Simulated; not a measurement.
System: antifluorite Rb₂S. Method: G0W0@PBEsol (hard PAW, contour deformation).

The same calculation (at the measured cell, 37.305 Å³/atom) with different numerical settings; throughout: response cutoff 100 eV, empty bands 467:

```tsv
run	k mesh	quasiparticle gap on the mesh (eV)	quasiparticle gap at Γ (eV)	rough time
1	2×2×2	3.381	3.841	40 core-s
2	4×4×4	3.490	3.929	4 core-min
3	6×6×6	3.483	3.919	20 core-min
4	8×8×8	3.480	3.916	2 core-h
```

In the column quasiparticle gap on the mesh (eV) the first row differs from the last by -0.099 and the next to last by +0.003.

The last row is no converged limit: other settings stay fixed.

Spin–orbit coupling is not included.
